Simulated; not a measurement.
**Several settings converged on a (100) slab of IrO2 (cut from a parent of space group no. 136; 12 atoms in the cell)**

```xyz
12
Lattice="4.5225 0.0000 0.0000 0.0000 3.1658 0.0000 0.0000 0.0000 22.5204" Properties=species:S:1:pos:R:3 pbc="T T T"
Ir     0.0000     0.0000    10.1296
Ir     2.2612     1.5829     7.8683
O      1.3929     0.0000     7.0000
O      0.8683     1.5829     9.2613
O      3.6542     1.5829    10.9979
O      3.1296     0.0000     8.7366
Ir     0.0000     0.0000    14.6521
Ir     2.2612     1.5829    12.3908
O      1.3929     0.0000    11.5225
O      0.8683     1.5829    13.7838
O      3.6542     1.5829    15.5204
O      3.1296     0.0000    13.2591
```

Base method: PBE (plane waves, PAW).

Base settings: basis.ecutwfc = 420 eV; kpoints.mp_grid.grid = 5 7 1; hamiltonian.xc = pbe; hamiltonian.pseudopotentials = {kind: paw} (the program's default PAW files); scf.occupations.method = fermi_dirac; scf.occupations.width = 0.1 eV.

The count of work is k-points × plane waves × bands × iterations; it is no time. Core times come from one kind of shared machine, to one figure; runs under 30 s give none.

**The vacuum**

The mesh stays at the base's, so the ladder's end is converged at best in this setting alone.

Only quantities that move along the ladder and can be compared are tabulated.

| vacuum between outermost atoms (Å) | free energy less the last step's (meV/atom) | largest difference of a force vector from the last step's (eV/Å) | count of work / last |
|---|---|---|---|
| 3.0 | -5.94 | 0.077 | 0.27 |
| 4.0 | -1.29 | 0.015 | 0.29 |
| 5.0 | -0.33 | 0.004 | 0.31 |
| 6.0 | -0.05 | 0.001 | 0.33 |
| 7.0 | 0.03 | 0.000 | 0.36 |
| 8.0 | -0.04 | 0.001 | 0.38 |
| 10.0 | -0.03 | 0.001 | 0.43 |
| 12.0 | -0.01 | 0.001 | 0.53 |
| 14.0 | -0.01 | 0.001 | 0.58 |
| 17.0 | 0.02 | 0.000 | 0.66 |
| 20.0 | -0.01 | 0.001 | 0.74 |
| 25.0 | 0.00 | 0.001 | 0.87 |
| 30.0 | 0.00 | 0.000 | 1.0 |

Smallest vacuum between outermost atoms (Å) that holds the free energy within 0.5 meV/atom of the last step, with all finer ones: 5.0, at 0.31 of the last step's count of work; the step before is off by 1.3 meV/atom.

Smallest vacuum between outermost atoms (Å) that holds the forces within 0.005 eV/Å of the last step, with all finer ones: 5.0, at 0.31 of the last step's count of work; the step before is off by 0.015 eV/Å.

**The plane-wave cutoff**

The mesh stays at the base's, so the ladder's end is converged at best in this setting alone.

Only quantities that move along the ladder and can be compared are tabulated.

| basis.ecutwfc | free energy less the last step's (meV/atom) | largest difference of a force vector from the last step's (eV/Å) | count of work / last | core time / last (rough) |
|---|---|---|---|---|
| 210 eV | 5412.47 | 0.386 | 0.14 | – |
| 250 eV | 1723.54 | 0.389 | 0.16 | – |
| 295 eV | 434.63 | 0.126 | 0.21 | – |
| 355 eV | 57.68 | 0.008 | 0.27 | – |
| 420 eV | 5.84 | 0.002 | 0.35 | – |
| 505 eV | 1.23 | 0.001 | 0.47 | 0.5 |
| 630 eV | 0.47 | 0.000 | 0.65 | 0.7 |
| 840 eV | 0.00 | 0.000 | 1.0 | 1 |

Coarsest basis.ecutwfc that holds the free energy within 5 meV/atom of the last step, with all finer ones: 505 eV; the step before is off by 5.8 meV/atom.

Coarsest basis.ecutwfc that holds the forces within 0.01 eV/Å of the last step, with all finer ones: 355 eV, at 0.27 of the last step's count of work; the step before is off by 0.13 eV/Å.

**The depth of the relaxed slab**

On the (100) slab of IrO2 (cut from a parent of space group no. 136; 6 atoms in the cell), and deeper slabs.

In this ladder: relax = atoms; relax.f_tol = 0.02 eV/Å.

Surface energy = (E_slab − N e_bulk)/2A, with e_bulk from the bulk crystal on its finest mesh (396 k-points); errors per atom of slab and bulk, whose meshes differ, grow with N.

The mesh stays at the base's, so the ladder's end is converged at best in this setting alone.

Only quantities that move along the ladder and can be compared are tabulated.

| atoms | surface energy (J/m²) | relaxation steps | core time / last (rough) |
|---|---|---|---|
| 6 | 1.744 | 7 | 0.08 |
| 18 | 1.875 | 8 | 0.6 |
| 24 | 1.875 | 7 | 1 |

Smallest size that holds the surface energy within 0.05 J/m² of the last step, with all finer ones: 18; the step before is off by 0.13 J/m².

On the base run: the starting cell has typed, rounded lattice constants, without a prior relaxation at this level. The slab is cut from that crystal, and its faces are unrelaxed. Its lattice was rescaled by up to half a per cent. Spin polarisation is off. In the base run, forces exceed 1 eV/Å.

Keys are those of the program.
